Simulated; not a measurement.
Starting geometry of a relaxation of a model of amorphous Si21O50 on 4H silicon carbide (0001), as a relaxation without the moments of this run left it. It is a model cell: composition and starting density were chosen by hand.

```xyz
191
Lattice="9.2823 0.0000 0.0000 0.0000 10.7182 0.0000 0.0000 0.0000 23.7031" Properties=species:S:1:pos:R:3 pbc="T T T"
C      0.0310     1.6985     0.3397
C      1.5567     4.3389     0.1903
C      9.1488     7.0275     0.2360
C      1.5956     9.6765     0.0677
C      3.0983     1.7085     0.4685
C      4.5421     4.3514     0.1420
C      3.0745     7.1259     0.0803
C      4.7363     9.6718     0.1178
C      6.1764     1.7173     0.3138
C      7.7267     4.4435     0.1851
C      6.3163     7.0263     0.2226
C      7.7512     9.7454     0.3385
C      0.0432    10.6640     2.7697
C      1.5650     2.6483     2.8094
C      0.0231     5.2985     2.7578
C      1.5339     7.9834     2.7360
C      3.1230    10.6394     2.7184
C      4.6458     2.6505     2.7866
C      3.0977     5.3244     2.7540
C      4.6628     7.9795     2.7110
C      6.1854    10.6714     2.7538
C      7.7484     2.6640     2.6992
C      6.1686     5.2962     2.7312
C      7.7406     7.9923     2.8336
C      1.5781     0.8868     5.2948
C      0.0181     3.5675     5.2977
C      1.5662     6.2569     5.2902
C      0.0251     8.9305     5.3072
C      4.6510     0.8948     5.2961
C      3.1129     3.5826     5.3086
C      4.6565     6.2599     5.2823
C      3.1161     8.9269     5.2748
C      7.7531     0.8914     5.2742
C      6.2081     3.5715     5.2908
C      7.7496     6.2396     5.2816
C      6.2006     8.9334     5.2979
C      0.0244     0.0410     7.8252
C      1.5737     2.7135     7.8296
C      0.0312     5.4066     7.7984
C      1.5865     8.0897     7.8271
C      3.1147     0.0492     7.8358
C      4.6675     2.7284     7.8318
C      3.1185     5.4049     7.8081
C      4.6772     8.0936     7.8287
C      6.1975     0.0413     7.8316
C      7.7622     2.7102     7.7950
C      6.2039     5.4131     7.8030
C      7.7684     8.0865     7.8018
C      0.0224     1.8598    10.3756
C      1.5771     4.5458    10.3432
C      0.0497     7.2408    10.3427
C      1.5761     9.9213    10.4111
C      3.1396     1.9045    10.4040
C      4.6620     4.5837    10.3770
C      3.1737     7.2247    10.3231
C      4.6097     9.9293    10.4508
C      6.2324     1.8764    10.3501
C      7.7575     4.5417    10.2451
C      6.2746     7.2549    10.3657
C      7.7406     9.9201    10.3475
Si     9.1903    10.6963     0.8465
Si     1.5243     2.5477     0.8983
Si     0.0023     5.2560     0.8585
Si     1.4131     7.8855     0.8345
Si     3.1719    10.6437     0.7727
Si     4.6713     2.5634     0.8575
Si     3.0509     5.2554     0.8722
Si     4.7538     7.9169     0.7883
Si     6.2585    10.6878     0.7966
Si     7.7409     2.5777     0.6359
Si     6.1491     5.2538     0.8145
Si     7.7327     8.0580     0.9553
Si     1.5780     0.8501     3.3728
Si     0.0045     3.5195     3.3803
Si     1.5475     6.2148     3.3844
Si     0.0137     8.9047     3.4027
Si     4.6581     0.8569     3.3706
Si     3.1087     3.5319     3.3994
Si     4.6540     6.2175     3.3695
Si     3.1089     8.8748     3.3395
Si     7.7463     0.8722     3.3342
Si     6.2055     3.5227     3.3663
Si     7.7363     6.1943     3.3651
Si     6.1882     8.9110     3.3865
Si     0.0224     0.0079     5.9054
Si     1.5692     2.6798     5.9115
Si     0.0211     5.3602     5.8966
Si     1.5734     8.0484     5.9130
Si     3.1159     0.0024     5.9155
Si     4.6603     2.6882     5.9126
Si     3.1138     5.3692     5.9063
Si     4.6623     8.0503     5.9117
Si     6.2004     0.0079     5.9067
Si     7.7547     2.6772     5.8949
Si     6.1997     5.3631     5.8971
Si     7.7538     8.0403     5.8959
Si     0.0201     1.8298     8.4468
Si     1.5764     4.5092     8.4268
Si     0.0301     7.2022     8.4249
Si     1.5780     9.8849     8.4686
Si     3.1267     1.8388     8.4711
Si     4.6607     4.5268     8.4425
Si     3.1405     7.1913     8.4290
Si     4.6401     9.8839     8.4842
Si     6.2203     1.8377     8.4377
Si     7.7565     4.5074     8.3772
Si     6.2366     7.2066     8.4380
Si     7.7531     9.8753     8.4378
Si     0.0036     0.0766    10.9679
Si     1.5594     2.7741    10.9711
Si     0.0151     5.4384    10.8495
Si     1.6282     8.1088    10.9038
Si     3.0543     0.1710    11.1302
Si     4.7185     2.8038    10.9616
Si     3.0987     5.4646    10.9708
Si     4.7179     8.1185    10.9534
Si     6.1873     0.0998    10.9468
Si     7.7706     2.7897    10.9445
Si     6.2442     5.4609    10.8948
Si     7.8221     8.1690    11.0111
Si     7.8228     4.6334    13.1071
Si     6.2958     5.3212    15.4132
Si     6.5009    10.0290    18.5540
Si     6.0957     0.0789    14.1944
Si     2.5848     0.6346    20.5178
Si     4.6114     9.1021    20.9173
Si     3.5924     6.9745    19.1948
Si     2.9550     3.4546    21.6873
Si     4.8809     2.8319    14.1887
Si     7.7447     6.6713    22.5955
Si     8.6712     9.5779    13.6361
Si     6.7980     7.4313    16.6207
Si     1.8412     1.9465    16.6716
Si     2.1701     1.7636    13.7297
Si     4.7760     8.1139    14.1929
Si     0.5034     7.6011    15.4997
Si     2.2677     6.7901    13.5339
Si     0.3380     0.1843    18.6847
Si     4.3407     1.4001    17.9424
Si     1.9480     8.2046    18.1094
Si     3.3697     3.9526    18.5183
O      7.5619    10.2539    14.6484
O      6.4803     5.8375    16.9685
O      7.7889     3.0634    12.6173
O      5.8986     7.1144    15.0814
O      5.0507     9.4761    22.4304
O      5.6701     0.4749    17.7593
O      2.8307     0.4931    12.8189
O      3.5024     1.1106    19.2720
O      7.7394     4.9693    22.4794
O      0.5159     9.0158    14.6804
O      4.3415     4.0917    22.3997
O      1.9422     7.1664    19.4055
O      0.9920     0.6217    20.1143
O      2.9649     7.0696    22.5084
O      5.7579     1.5706    14.7739
O      4.9659     2.9393    12.5872
O      8.2678     7.4684    16.0369
O      3.3314     2.6282    14.4898
O      5.8202     9.7261    19.9817
O      3.1756     9.8394    20.6985
O      7.7010     4.8734    14.7321
O      4.6741     3.0149    18.0796
O      1.0318     6.4048    14.5241
O      5.1973     4.2305    15.0297
O      2.2005     3.4373    17.4099
O      1.1359     9.5715    18.2050
O      1.4197     9.6496    22.5202
O      7.9971     8.3856    12.6870
O      1.4746     2.7408    12.6273
O      3.3729     7.4310    14.5861
O      8.0341    10.5269    18.7536
O      1.2568     1.6398    15.1173
O      1.4250     7.4595    16.7877
O      6.4629     8.6308    17.6056
O      6.1053     0.1459    12.5865
O      3.6118     8.1939    18.0178
O      9.2599     0.0159    12.6422
O      3.8806     5.5254    18.4759
O      6.4690     5.4110    12.5561
O      2.9401     5.5900    12.6467
O      2.8468     1.7920    21.6457
O      4.5458     7.5106    20.4064
O      0.6123     1.3432    17.5757
O      2.9032     3.8405    20.0908
O      1.7707     7.9941    12.5447
O      9.1479     5.3517    12.5048
O      5.0430     9.6242    14.7254
O      4.9250     8.0152    12.6032
O      1.6499     4.1561    22.4414
O      3.2618     1.1006    16.7416
```

These are PBE, scalar-relativistic without spin-orbit coupling (plane waves to 420 eV, PAW) values and carry that method's errors. Sampling: a 2×1×1 Γ-centred mesh; Fermi-Dirac width 0.01 eV; collinear spin, started from moments on atoms (at the end a net moment of 2.0 μB, with unpaired spins of both signs, a broken-symmetry state; no other order was tried). The cell may change along c alone.

Neighbours within C-C 1.78 Å, C-Si 2.19 Å, C-O 1.70 Å, Si-Si 2.60 Å, Si-O 1.98 Å, O-O 1.58 Å count as bonded. Two cations that share two anions don't count as bonded, nor two that share one unless they lie closer than C-C 1.63 Å, C-Si 2.00 Å, Si-Si 2.38 Å.

Problem. What does the relaxation do?

Solution. The energy falls by 1 meV/atom in 13 steps, and the largest force component goes from 0.61 to 0.024 eV/Å. The run converged. The volume changes by -0.1 %, to 2355.5 Å³ (the energy change holds a step of up to some meV/atom where a fresh plane-wave basis is taken at the new cell). Stress components of up to 2.8 GPa stay. Mean coordination at one set of cut-offs (metal atoms count anions alone where O, N, F or Cl are present; crystal and film together): C 3.93 to 3.93, Si 4.01 to 4.01, O 1.98 to 1.98.

Problem. Which 12 atoms move most, and how (Å, apart from the cell's own change and a common shift)?

Solution. 
| atom | dx | dy | dz |
|---|---|---|---|
| O155 | -0.02 | 0.10 | -0.02 |
| O146 | 0.02 | 0.08 | -0.02 |
| Si70 | 0.01 | 0.03 | 0.07 |
| O168 | 0.03 | 0.07 | 0.00 |
| Si61 | 0.01 | -0.07 | -0.01 |
| C9 | 0.01 | 0.00 | 0.07 |
| Si67 | -0.03 | 0.04 | -0.03 |
| Si130 | -0.01 | -0.03 | -0.04 |
| Si69 | 0.00 | -0.05 | 0.00 |
| O161 | 0.01 | -0.03 | -0.03 |
| Si66 | -0.03 | 0.03 | 0.01 |
| C1 | -0.02 | -0.02 | 0.03 |
